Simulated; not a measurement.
## Band gap of MgSe (P6₃mc, No. 186, 4 atoms in the cell; start mp-1018040; a measured phase of this formula has another space group) at several levels of theory

No measured value is used here.

```
level (code)                 value (eV)
------------------------  -------------
LDA              2.40 (direct)
PBEsol+SOC       2.42 (direct)
r²SCAN+SOC                 [?]
PBE0             4.29 (direct)
G0W0@PBEsol+SOC           4.05
```

Q: Fill in the missing entries.

A: 
- r²SCAN+SOC, value (eV): 3.27 (direct)

Computed values are for a static lattice. Spin–orbit coupling is included only where a level's name says +SOC; with heavier elements it mostly lowers gaps and can invert bands.  PBE0: the gap is read on the k mesh or supercell of the run alone and can be too large. G0W0@PBEsol+SOC: spin–orbit coupling enters as the shift of the gap found with a semilocal functional. Values are at the PBEsol cell. Cutoffs and k meshes differ between the levels. The program's density-functional and Hartree–Fock values are scalar-relativistic unless marked +SOC, with PAW data made under PBE.

A start named mp-… is a Materials Project structure, which need not be a measured phase.
